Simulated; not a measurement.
## Short convergence ladders for BaTiO3 (Pm-3m, 5 atoms in the cell)

```xyz
5
Lattice="4.0120 0.0000 0.0000 0.0000 4.0120 0.0000 0.0000 0.0000 4.0120" Properties=species:S:1:pos:R:3 pbc="T T T"
Ba     0.0000     0.0000     0.0000
Ti     2.0060     2.0060     2.0060
O      2.0060     0.0000     2.0060
O      0.0000     2.0060     2.0060
O      2.0060     2.0060     0.0000
```

Base method: PBE (plane waves, PAW).

Base settings: basis.ecutwfc = 420 eV; kpoints.mp_grid.grid = 6 6 6; hamiltonian.xc = pbe; hamiltonian.pseudopotentials = {kind: paw} (the program's default PAW files); scf.occupations.method = fermi_dirac; scf.occupations.width = 0.01 eV.

**Zone-centre phonons against the cutoff**

In this ladder: scf.occupations.method = fixed; scf.occupations.width = default; phonons.method = dfpt; phonons.dielectric = true; phonons.rigid_motions = translations.

The mesh stays at the base's, so the ladder's end is converged at best in this setting alone.

Frequencies are those of the unrelaxed cell, without the LO-TO term of polar crystals. Cubic BaTiO3 is unstable against a polar distortion: its soft optical mode has an imaginary frequency, which isn't tabulated.

Only quantities that move along the ladder and can be compared are tabulated.

ε∞ and Born charges come from denser meshes that the program picks itself.

| basis.ecutwfc | highest zone-centre frequency (cm⁻¹) | lowest real optical frequency (cm⁻¹) | largest Born charge (mean of the diagonal) (e) | mean ε∞ |
|---|---|---|---|---|
| 210 eV | 590.7 | 156.4 | 7.686 | 6.739 |
| 295 eV | 416.9 | 151.7 | 7.429 | 6.703 |
| 420 eV | 456.5 | 166.3 | 7.381 | 6.699 |
| 630 eV | 456.1 | 166.3 | 7.381 | 6.700 |

Coarsest basis.ecutwfc that holds the highest zone-centre frequency within 1 cm⁻¹ of the last step, with all finer ones: 420 eV; the step before is off by 39 cm⁻¹.

Coarsest basis.ecutwfc that holds the largest Born charge (mean of the diagonal) within 0.02 e of the last step, with all finer ones: 420 eV; the step before is off by 0.048 e.

Coarsest basis.ecutwfc that holds the lowest real optical frequency within 2 cm⁻¹ of the last step, with all finer ones: 420 eV; the step before is off by 15 cm⁻¹.

**The force threshold of a relaxation**

On the same cell with the Ba atom moved by 0.15 angstrom along z, which lowers the symmetry to P4mm. The lattice stays cubic and fixed. The cubic arrangement is unstable, so the tighter runs end in a polar state below it in energy, while the loosest stops early, at about the energy of the undistorted cubic cell.

In this ladder: relax = atoms.

The mesh stays at the base's, so the ladder's end is converged at best in this setting alone.

Only quantities that move along the ladder and can be compared are tabulated.

| relax.f_tol | free energy less the last step's (meV/atom) | largest force left (eV/Å) | relaxation steps |
|---|---|---|---|
| 0.2 eV/Å | 4.21 | 0.0935 | 3 |
| 0.05 eV/Å | 0.03 | 0.0494 | 11 |
| 0.02 eV/Å | 0.00 | 0.0007 | 12 |
| 0.001 eV/Å | 0.00 | 0.0001 | 14 |

Coarsest relax.f_tol that holds the largest force left within 0.005 eV/Å of the last step, with all finer ones: 0.02 eV/Å; the step before is off by 0.049 eV/Å.

Coarsest relax.f_tol that holds the free energy within 0.1 meV/atom of the last step, with all finer ones: 0.05 eV/Å; the step before is off by 4.2 meV/atom.

On the base run: the starting cell has typed, rounded lattice constants, without a prior relaxation at this level. Its lattice was rescaled by up to half a per cent.

Keys are those of the program.
